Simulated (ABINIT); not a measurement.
**σxx against uniaxial strain in diamond-structure Si (space group 227): C11 (ABINIT, PBE)**

```
CELL_PARAMETERS angstrom
      0.00000     2.73449     2.73449
      2.69347     0.00000     2.73449
      2.69347     2.73449     0.00000
ATOMIC_POSITIONS crystal
  Si 0.50000 0.50000 0.50000
  Si 0.75000 0.75000 0.75000
```

Computed with PBE, norm-conserving pseudopotentials (PseudoDojo nc-sr-05 PBE standard) (plane waves; ABINIT). Settings: pseudos = [Si.upf]; ecut = 23 Ha; occopt = 3; tsmear = 0.01 eV; ngkpt = 12 12 12; nshiftk = 1; shiftk = 0 0 0; potentials = PseudoDojo nc-sr-05 PBE standard; nband = 9; kptopt = 1; nstep = 50; toldfe = 1e-09 Ha. The cell above is the first row's. The rows stretch one cube axis (x) by the strain ε and hold the other two. Stress is positive in tension. In all rows fractional positions and the k mesh are held.

```csv
ε (%),σxx (GPa)
-1.5,-2.32
-1.0,-1.54
-0.5,-0.77
0.0,0.00
0.5,0.76
1.0,1.51
1.5,2.26
2.0,?
```

The 7 complete rows are fitted with a parabola, σxx against ε. Least squares gives σxx = -0.001 + 1.5264·ε - 0.0129·ε². Residuals (row less fit): 0.000, 0.000, -0.003, 0.001, 0.001, -0.003, 0.000; standard error 0.002 (degrees of freedom: 4). The slope at ε = 0, 1.5264 GPa per cent, gives C11 ≈ 100 × 1.5264 = 153 GPa, for the static lattice.

### Question
Predict the withheld σxx at ε = 2.0 from the fit, and compare with the calculation.

### Answer
σxx = -0.001 + 1.5264 × 2.0 - 0.0129 × 2.0² = 3.000 GPa. The calculation gives 2.99 GPa, 0.010 GPa below the prediction (0.2 % of the range of σxx in the table). The row lies outside the fitted rows, so this is an extrapolation.

Carrying the step between the two nearest rows on in a straight line would have given 3.01, off by 0.02; series whose last step already gives the withheld value aren't shown. The reference cell has the volume at which an earlier scan in this program and functional put its minimum by a fit. The runs keep the symmetry of the cell, so they don't test it for distortions. The unstrained cell stands at a pressure of 0.00 GPa, and the constants belong to that pressure. By symmetry this strain leaves no force on the atoms; the largest in the rows is 0.000 eV/Å. Cutoffs and mesh are single choices, not tested for convergence of this quantity. Series with a scatter that would blur these digits, or in which a gap closes, are not shown. Strain series were run only where this level's volume lies within 10 % of a first guess from the measured size.
